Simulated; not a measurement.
## OsCl4, response to strain

The reference is OsCl₄ (space group Cmmm, No. 65; ferromagnetic; made of chains).

```
OsCl4
1.0
    4.04576    -4.36967     0.00000
    4.04576     4.36967     0.00000
    0.00000     0.00000     3.57795
Os Cl
1 4
Direct
  0.00000   0.00000   0.00000
  0.27853   0.27853   0.00000
  0.72147   0.72147   0.00000
  0.17628   0.82372   0.50000
  0.82372   0.17628   0.50000
```

Cartesian axes are those of the cell as printed.

Strains are applied to the cell and any free atomic positions relax; under biaxial strain the out-of-plane vector relaxes too.

Computed with PBEsol (plane waves to 420 eV, PAW, spin-orbit coupling left out).

Notes on the quantities. pressure: mean of the normal stresses, compression positive.

```csv
change,band gap,shortest interatomic distance,largest site moment,pressure
base,0.22 eV,2.254 Å,0.97 μB,0.00 GPa
"biaxial strain −0.46 %, plane normal [001], relaxed out of plane",0.21 eV,2.253 Å,0.97 μB,0.03 GPa
"biaxial strain +0.39 %, plane normal [001], relaxed out of plane",0.24 eV,2.254 Å,0.97 μB,-0.02 GPa
isotropic strain −5.42 %,zero,2.253 Å,0.86 μB,3.1 GPa
isotropic strain −4.11 %,zero,2.254 Å,0.92 μB,2.2 GPa
```

The magnetic state is the one reached from the starting moments; the real material's order can differ, and small cells can't hold many antiferromagnetic ones. With Os present, leaving out spin-orbit coupling can change the band edges. Stability against distortions was not tested. No Hubbard U is applied, and correlation can decide whether such a compound is a metal. A gap here joins edges of opposite spin (a spin-flip gap). No dispersion term is included in the PBEsol runs. A zero or small gap of OsCl4 can be the functional's error rather than a property of the material.

The program is an electronic-structure code.
